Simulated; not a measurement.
# C interstitial in metastable tetragonal ZrO2

Calculation: PBE, PAW (plane waves to 420 eV). A 2×2×2 supercell of 96 sites was used; the energies come from a 2×2×2 shifted sampling of its zone. Site at the start: void with 4O nearest. Finite-size correction: monopole term and site-potential alignment. Dielectric constants: PBE linear response of the host. A cell of this size leaves errors of a few tenths of an eV.  Spin–orbit coupling is left out. Each state is the lowest found from its start.

Formation energies E_f are given with the Fermi level at the valence-band maximum. Chemical conditions: O-rich (Δμ(C) = -4.05 eV, bounded by CO2 (Pa-3); only phases computed here count, gases as isolated molecules at 0 K); Zr-rich (Δμ(C) = -1.72 eV, bounded by ZrC (Fm-3m); only phases computed here count, gases as isolated molecules at 0 K). Reference phases: C: graphite.

The name describes the start; the neighbours show where the atoms ended.

Charges from +2 to −1 were run; one beyond them could lie lower near a band edge.

```csv
charge,moment (μB),largest move off a lattice site (Å),neighbours of the last C atom of the defect at the end (Å),image correction with alignment (eV),"E_f, O-rich (eV)","E_f, Zr-rich (eV)",above the lowest spin state (eV)
+2,not spin-polarised,0.73,"O 1.32, O 1.33",0.11,4.39,2.06,0.00
+1,1.0,0.61,"O 1.39, O 1.41",0.07,7.42,5.08,0.00
0,not spin-polarised,0.72,"O 1.45, O 1.47, Zr 2.38",0.00,9.86,7.53,0.00
0,2.0,0.80,"O 1.30, Zr 2.28, Zr 2.33, Zr 2.39, O 2.50, O 2.56",0.00,10.56,8.23,0.70
−1*,1.0,0.71,"O 1.44, O 1.47",–,–,–,0.00
```

* At this level the carrier isn't localised at the defect: at charge −1 electrons occupy the conduction band. Such a state is shallow or no state of the defect, and this cell gives it no level.

Transition levels above the valence-band maximum: ε(+2/+1) = 3.03 eV; ε(+1/0) = 2.44 eV. On the lower envelope of the bound states, inside the gap: (+2/0) at 2.74 eV; the others aren't thermodynamic.

Flagged in the runs: a doubtful potential alignment, a host whose relaxation on this sampling wasn't shown to rest, a strain field that reaches the edge of the cell.
